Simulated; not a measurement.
(Cu,Ag)2ZnSnSe4 alloys, kesterite start, 16-atom cells

Cells and atoms relaxed. Order is of the mixed sites (0 random, negative unlike neighbours favoured); cells of high symmetry are ordered arrangements. Enthalpies are against end members in the kesterite type. Cu2SnZnSe4 and Ag2SnZnSe4 need not be stable in the kesterite type, so that mixing against the stable forms can cost more.

Calculation: PBE (plane waves to 420 eV, PAW). No spin–orbit coupling. Gaps are read on a 4×4×2 k-mesh. PBE inverts the bands here: the Sn s-like state at Γ, which should be the conduction edge, falls among the filled states. The small gaps are splittings left between other bands, not the semiconductors' true gaps, and their trend with composition shouldn't be trusted. Rows 2 and 4 are equivalent arrangements.

| site fractions | space group | order in the first shell | volume (Å³/atom) | mixing enthalpy (meV a site of the first mixed sublattice) | PBE gap (eV) |
|---|---|---|---|---|---|
| (1) Cu 0.250, Ag 0.750 | P-4 | -0.33 | 26.37 | 19 | 0.10 |
| (2) Cu 0.500, Ag 0.500 | P2 | 0.00 | 25.53 | 37 | 0.05 |
| (3) Cu 0.500, Ag 0.500 | I-4 | -1.00 | 25.49 | 33 | 0.07 |
| (4) Cu 0.500, Ag 0.500 | P2 | 0.00 | 25.53 | 37 | 0.05 |
| (5) Cu 0.750, Ag 0.250 | P-4 | -0.33 | 24.73 | 21 | 0.04 |
| (6) Cu 0.750, Ag 0.250 | P-4 | -0.33 | 24.71 | 26 | 0.03 |
